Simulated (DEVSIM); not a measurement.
# In0.49Ga0.51P n-i-p diode

System: In0.49Ga0.51P n-i-p diode, at 300 K.

```tsv
layer (left to right)	material	thickness (μm)	Nd (cm⁻³)	Na (cm⁻³)	τn (s)	τp (s)
1	In0.49Ga0.51P	0.140	4.1e17	-	9.6e-9	9.6e-9
2	In0.49Ga0.51P	5.40	-	2.1e13	9.6e-9	9.6e-9
3	In0.49Ga0.51P	2.80	-	1e18	9.6e-9	9.6e-9
```

Left contact: ohmic. Right contact: ohmic. Voltage is applied to the left contact. Recombination: SRH at mid-gap, Auger. Mobility is μmin + (μ − μmin)/(1 + (N/Nref)^α).

This is a model device: material constants are rounded textbook-type values typed into the input, and sizes, dopings and lifetimes were drawn at random. Values at 300 K.

| parameter | In0.49Ga0.51P |
|---|---|
| gap (eV) | 1.89 |
| affinity (eV) | 4 |
| permittivity | 11.8 |
| Nc (cm⁻³) | 9e17 |
| Nv (cm⁻³) | 1.3e19 |
| μn (cm²/Vs) | 1500 |
| μp (cm²/Vs) | 80 |
| μn,min | 400 |
| μp,min | 15 |
| Nref,n | 2e16 |
| Nref,p | 1.5e17 |
| αn | 0.7 |
| αp | 0.8 |
| Cn (cm⁶/s) | 3e-30 |
| Cp (cm⁶/s) | 3e-30 |

Simulated with DEVSIM: 1D drift-diffusion, Boltzmann statistics, complete ionisation; no tunnelling, impact ionisation, image-force lowering or self-heating.

The potential step across the device at zero bias comes out as 1.803 V and the dark forward voltage at 1 A/cm² comes out as 1.431 V. The dark forward voltage at 100 A/cm² is 1.672 V.

Dark reverse current:

```
V (V)  J (A/cm²)
-----  ---------
0.10     1.6e-13
0.25     3.2e-13
0.50     5.2e-13
0.75     6.8e-13
1.00     8.1e-13
1.50     1.0e-12
2.00     1.1e-12
2.50     1.2e-12
3.25     1.4e-12
4.00     1.5e-12
5.00     1.5e-12
```

Dark forward current:

```
V (V)  J (A/cm²)
-----  ---------
-0.05   -2.0e-13
-0.10   -6.9e-13
-0.20   -5.7e-12
-0.25   -1.6e-11
-0.30   -4.3e-11
-0.40   -3.2e-10
-0.45   -8.9e-10
-0.55    -6.8e-9
-0.60    -1.9e-8
-0.65    -5.2e-8
-0.75    -4.1e-7
-0.80    -1.2e-6
-0.85    -3.3e-6
-0.95    -2.8e-5
-1.00    -8.2e-5
-1.10   -0.00079
-1.15    -0.0026
-1.20    -0.0089
-1.30     -0.084
-1.35      -0.22
-1.40      -0.56
-1.50       -3.7
-1.55       -9.5
-1.65        -65
-1.70       -170
-1.75       -430
-1.85      -2000
-1.90      -3600
```
